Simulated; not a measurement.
Starting structure for a constructed model of the (111) surface of fcc Ni, ferromagnetic, a pseudomorphic layer of Rh in the host's stacking (bottom of the slab: a bare face, its two planes held).

```xyz
7
Lattice="2.4886 0.0000 0.0000 -1.2443 2.1552 0.0000 0.0000 0.0000 29.0000" Properties=species:S:1:pos:R:3 pbc="T T T"
Ni     0.0000     1.4368     8.2303
Ni     1.2443     0.7184    10.2622
Ni     0.0000     0.0000    12.2941
Ni     0.0000     1.4368    14.3260
Ni     1.2443     0.7184    16.3579
Ni     0.0000     0.0000    18.3898
Rh     0.0000     1.4368    20.7697
```

Calculation: PBE (plane waves to 420 eV, PAW).

Slab: 7 atoms, 12.5 Å thick at the start; k 17x17x1, smearing 0.1 eV, dipole-corrected; 2 atoms held, the rest relaxed; held to the start's symmetry, so lower structures may exist; spin-polarised, no spin-orbit, no U. Held atoms (counted from 1): 1, 2.

**Question.** Which atoms move most when this structure relaxes, how far, and what energy is gained?

**Answer.** the energy falls by 0.11 eV. The run ends with a moment of 4.5 μB a cell. It is one candidate, not shown to be the stable structure of the face. Moves over a fifth of the largest (Å, atoms counted from 1):

```tsv
atom	Δx	Δy	Δz
Rh7	0.00	0.00	-0.20
```

Path of the relaxation:

```json
[
 {"step": "1", "E − E_final (eV)": "0.112", "largest force component (eV/Å)": "0.869"},
 {"step": "2", "E − E_final (eV)": "0.000", "largest force component (eV/Å)": "0.032"},
 {"step": "3", "E − E_final (eV)": "0.000", "largest force component (eV/Å)": "0.031"},
 {"step": "4", "E − E_final (eV)": "0.000", "largest force component (eV/Å)": "0.016"}
]
```
